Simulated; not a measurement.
## Variants of one calculation on ZrO2 (Pca2_1, 12 atoms in the cell)

```
ZrO2
1.0
    5.20204     0.00000     0.00000
    0.00000     4.99652     0.00000
    0.00000     0.00000     5.02255
Zr O
4 8
Direct
  0.03027   0.73354   0.74906
  0.96973   0.26646   0.24906
  0.46973   0.73354   0.24906
  0.53027   0.26646   0.74906
  0.22988   0.46330   0.50084
  0.77012   0.53670   0.00084
  0.27012   0.46330   0.00084
  0.72988   0.53670   0.50084
  0.36503   0.93264   0.60611
  0.63497   0.06736   0.10611
  0.13497   0.93264   0.10611
  0.86503   0.06736   0.60611
```

Base run A: PBEsol, PAW files made with PBE, self-consistent single point.

Its settings: kpoints.mp_grid.grid = 5 6 5; hamiltonian.xc = pbesol; hamiltonian.pseudopotentials = {kind: paw} (the program's default PAW files); scf.occupations.method = gaussian; scf.occupations.width = 0.05 eV.

The starting cell comes from a database of computed structures (which also holds hypothetical and non-ambient phases and stackings), without a prior relaxation at this level. Its lattice was rescaled by a random factor within 2.5 % of one. In the base run, with a pressure of about 9 GPa the cell is away from its equilibrium volume at this level. The program's pressure includes its estimate of the finite-basis (Pulay) stress.

ΔF is the free energy per atom less that of run A. A dash stands where there is no value to compare (another energy zero or no entropy term, no result, no spin, no clean gap, or a mesh too coarse for one). Total energies depend on the potentials, the functional and any Hubbard or dispersion term, so they are compared only between runs that share all of them.

Run A gave: pressure (GPa) 8.52; largest force (eV/Å) 0.171; gap on the mesh (eV) 3.996; k-points 36; valence electrons 96.

Runs:
- B: scf.occupations.width: 0.05 eV → 0.8 eV
- C: scf.convergence.dr2_threshold: default (1e-07 eV) → 0.001 eV
- D: 2 x 1 x 1 supercell, mesh divided and rounded up; kpoints.mp_grid.grid: 5 6 5 → 3 6 5
- E: hamiltonian.hubbard.sites: default → [{species: Zr, l: d, u_eff: 7.0}] eV; hamiltonian.hubbard.projectors: default → ortho-atomic [PBEsol+U]
- F: crystal.symmetry.detect: default → false
- G: scf.mixing.preconditioner: default (the program chose Resta) → kerker; scf.mixing.q_tf: default → 1.5
- H: scf.mixing.algorithm: default (the program chose MSR1) → anderson; scf.mixing.beta: default → 0.5
- I: scf.mixing.algorithm: default (the program chose MSR1) → anderson

Q: What does run E change against A?

A: The pressure goes from 8.52 to 18.71 GPa, the largest force goes from 0.171 to 0.406 eV/Å and the gap on the mesh goes from 3.996 to 5.291 eV.

Q: What does run C change against A?

A: The free energy is nearly the same (within 1 meV/atom), the pressure stays at 8.52 GPa, the largest force goes from 0.171 to 0.178 eV/Å and the gap on the mesh hardly changes (3.996 to 3.990 eV).

| run | ΔF (meV/atom) | pressure (GPa) | largest force (eV/Å) | gap on the mesh (eV) | k-points | valence electrons |
|---|---|---|---|---|---|---|
| A | 0.00 | 8.52 | 0.171 | 3.996 | 36 | 96 |
| B | 0.00 | 8.52 | 0.171 | 3.996 | 36 | 96 |
| C | 0.02 | 8.52 | 0.178 | 3.990 | 36 | 96 |
| D | 0.01 | 8.52 | 0.171 | 3.995 | 24 | 192 |
| E | – | 18.71 | 0.406 | 5.291 | 36 | 96 |
| F | 0.00 | 8.52 | 0.171 | 3.996 | 76 | 96 |
| G | 0.00 | 8.52 | 0.171 | 3.996 | 36 | 96 |
| H | 0.00 | 8.52 | 0.171 | 3.996 | 36 | 96 |
| I | 0.00 | 8.52 | 0.171 | 3.996 | 36 | 96 |

Keys are those of the program.
